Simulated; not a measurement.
# ZnSe (F-43m, No. 216, 2 atoms in the cell; start COD 1538613): properties by level of theory

```json
[
 {"level (code)": "LDA", "lattice constant a (Å)": "5.567", "bulk modulus B0 (GPa)": "71.9", "cohesive energy (eV/atom)": "3.37"},
 {"level (code)": "PBE", "lattice constant a (Å)": "5.732", "bulk modulus B0 (GPa)": "56.9", "cohesive energy (eV/atom)": "2.58"},
 {"level (code)": "PBEsol", "lattice constant a (Å)": "5.634", "bulk modulus B0 (GPa)": "65.3", "cohesive energy (eV/atom)": "2.97"},
 {"level (code)": "r²SCAN", "lattice constant a (Å)": "5.666", "bulk modulus B0 (GPa)": "65.3", "cohesive energy (eV/atom)": "2.85"}
]
```

Caveats: the bulk modulus is −V dP/dV from two relaxed cells at ±2 % in volume (LDA, PBE, PBEsol, r²SCAN); the relaxation could not lower the start's symmetry, so the cell can be a saddle point above a distorted one (LDA, PBE, PBEsol, r²SCAN). The program's density-functional and Hartree–Fock values are scalar-relativistic unless marked +SOC, with PAW data made under PBE.

Free atoms are spin-polarised, in the lowest state found; at levels without +SOC their spin–orbit coupling is left out.

The computed numbers hold no vibrational or temperature effects.

The program is a first-principles code.
